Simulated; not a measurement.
For SnO (model structure, started from the h-BN type, P6₃/mmc, No. 194, 4 atoms in the cell), PBE-D3(BJ) (plane waves, PAW) gives:

- lattice parameter a: 4.141 Å
- c axis length: 5.194 Å
- cohesive energy: 4.16 eV/atom

The PBE-D3(BJ) run warned that an interatomic distance lies near a switch of the dispersion term, which can move the relaxed cell.

### Question
What does r²SCAN+rVV10 (PAW) give for the same quantities?

### Answer

- lattice constant a: 4.110 Å (falls by 0.7 %)
- lattice parameter c: 5.160 Å (falls by 0.7 %)
- cohesive energy: 3.93 eV/atom (falls by 0.23 eV/atom)

Changes are worked out from the printed values.

Unless a cell is named, each level is at its own relaxed cell (PBE-D3(BJ) 19.29, r²SCAN+rVV10 18.87 Å³/atom).

Levels without +SOC leave out spin–orbit coupling, which shifts energies and cells of such heavy elements.

The program's density-functional and Hartree–Fock values are scalar-relativistic unless marked +SOC, with PAW data made under PBE.

A model structure was made by putting elements into a prototype or built by hand; it is no filed structure, need not be a known phase, and can be a saddle point held by its symmetry.
